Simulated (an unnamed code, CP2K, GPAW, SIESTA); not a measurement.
# Sr₃SbN (Pm-3m, 5 atoms in the cell) computed with different codes at matched settings

Band-structure calculation.

```
Sr3SbN
1.0
    5.19497     0.00000     0.00000
    0.00000     5.19497     0.00000
    0.00000     0.00000     5.19497
Sr Sb N
3 1 1
Direct
  0.00000   0.50000   0.50000
  0.50000   0.00000   0.50000
  0.50000   0.50000   0.00000
  0.00000   0.00000   0.00000
  0.50000   0.50000   0.50000
```

Shared settings, as the unnamed code writes them: kpoints.mp_grid.grid = 5 5 5; scf.occupations.method = fermi_dirac; scf.occupations.width = 0.02 eV. Potentials and cutoffs stand in the table.

```tsv
code	model	gap along the path (eV)	smallest direct gap (eV)	cutoff
SIESTA	GGA PBEsol, numerical atomic orbitals DZP, PseudoDojo PBEsol standard norm-conserving potentials (rewritten from UPF to PSML)	0.66	0.66	grid 350 Ry
GPAW	PBEsol, GPAW PAW datasets PBEsol (made by gpaw-setup)	0.28	0.28	900 eV
CP2K	PBEsol, GPW, DZVP-MOLOPT-SR-GTH basis, GTH-PBE potentials (GTH_POTENTIALS)	0.24	0.24	grid 500 Ry
unnamed code	PBEsol, PAW files made with PBE	0.25	0.25	default
```

On the unnamed code's run: spin-orbit coupling is off.

The spread over the programs that give each value: gap along the path within 0.42 eV; smallest direct gap within 0.42 eV.

SIESTA and CP2K use small atom-centred bases, whose incompleteness enters pressures, forces and empty levels differently from a plane-wave cutoff.

In the gap along the path, SIESTA stands apart from the plane-wave programs.

The starting cell comes from a database of computed structures (which also holds hypothetical and non-ambient phases and stackings), without a prior relaxation at this level.

Left out of this page: Quantum ESPRESSO and Elk (not drawn, or without a comparable value); ABINIT (failed or unconverged).

Keys are those of the unnamed code.
